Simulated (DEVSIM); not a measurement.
Device: Ti/Ta2O5/n-GaAs capacitor, at 400 K.

| layer (left to right) | material | thickness (nm) | Nd (cm⁻³) |
|---|---|---|---|
| 1 | Ta2O5 | 4.90 | - |
| 2 | GaAs | 6800 | 9.1e15 |

Metal gate on the left, work function 4.33 eV. Fixed charge at the semiconductor interface -3.6e11 cm⁻² (in units of +e); interface traps 7.6e10 cm⁻² eV⁻¹, uniform in energy, neutral level at 0.5 of the gap above the valence band.

Constants are typed, rounded textbook-type inputs, not results; the design itself was drawn at random and stands for no fabricated device. Values at 300 K; Nc and Nv go as T^1.5, mobilities as T to minus their exponent, the gap by Varshni's rule with the affinity fixed.

| parameter | Ta2O5 | GaAs |
|---|---|---|
| gap (eV) | 4.4 | 1.424 |
| affinity (eV) | 3.3 | 4.07 |
| permittivity | 24 | 12.9 |
| Nc (cm⁻³) | - | 4.7e17 |
| Nv (cm⁻³) | - | 9e18 |
| Varshni α (eV/K) | - | 0.000541 |
| Varshni β (K) | - | 204 |

Simulated with DEVSIM: 1D Poisson equation in equilibrium, Boltzmann statistics, complete ionisation; no quantum confinement or tunnelling. Metal contacts follow the ideal Schottky-Mott rule: no Fermi-level pinning, no interface dipoles.

The interface trap density was swept, all else fixed.

| interface trap density (cm^-2 eV^-1) | flat-band voltage (V) | threshold voltage (band bending 2φF) (V) | minimum of the low-frequency capacitance (μF/cm²) |
|---|---|---|---|
| 0 | 0.12 | -0.86 | 0.0328 |
| 1e10 | 0.12 | -0.86 | 0.0344 |
| 7.6e10 | 0.12 | -0.87 | … |
| 1e11 | 0.12 | -0.87 | 0.0485 |
| 3e11 | 0.13 | -0.87 | 0.0797 |
| 1e12 | 0.14 | -0.88 | 0.185 |
| 2e12 | 0.16 | -0.90 | 0.327 |

Task: Complete the blanks.

Result: 
- 7.6e10, minimum of the low-frequency capacitance (μF/cm²): 0.0448
